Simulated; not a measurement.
Base system: MgTe in the wurtzite structure (space group P6_3mc, No. 186).

```
MgTe
1.0
    4.56094     0.00000     0.00000
   -2.28047     3.94989     0.00000
    0.00000     0.00000     7.41296
Mg Te
2 2
Cartesian
  2.28047   1.31663   0.00730
  0.00000   2.63326   3.71378
  2.28047   1.31663   4.62728
  0.00000   2.63326   0.92080
```

Cartesian axes are those of the cell as printed.

Computed with PBEsol (plane waves to 420 eV, PAW, spin-orbit coupling left out).

Before the change:

| Quantity | Result |
|---|---|
| Electron mass | 0.15 mₑ along c, 0.17 mₑ across (at Γ) |
| Valence-band top at Γ | 0.00, -0.02, -0.02 eV |

Modification: compressive biaxial strain of 0.29 % in the plane normal to [001], as in epitaxy on a mismatched substrate; the out-of-plane cell vector and the atoms relax.

Problem. Estimate the effect on the out-of-plane strain, electron mass and valence-band top at Γ.

Solution. The out-of-plane strain comes out as +0.25 %; the electron mass becomes 0.15 mₑ out of plane, 0.17 mₑ in plane (at Γ) (base: 0.15 mₑ along c, 0.17 mₑ across (at Γ)); the valence-band top at Γ (three highest levels, from the VBM) goes from 0.00, -0.02, -0.02 eV to 0.00, 0.00, -0.02 eV.

Spin-orbit coupling, missing from the scalar runs, can matter with Te. The levels and masses belong to the bands next to the band gap. Masses are band curvatures over ±0.01 Å⁻¹ around the edge. Stability against distortions was not tested.

The program is a quantum-chemistry and plane-wave code.
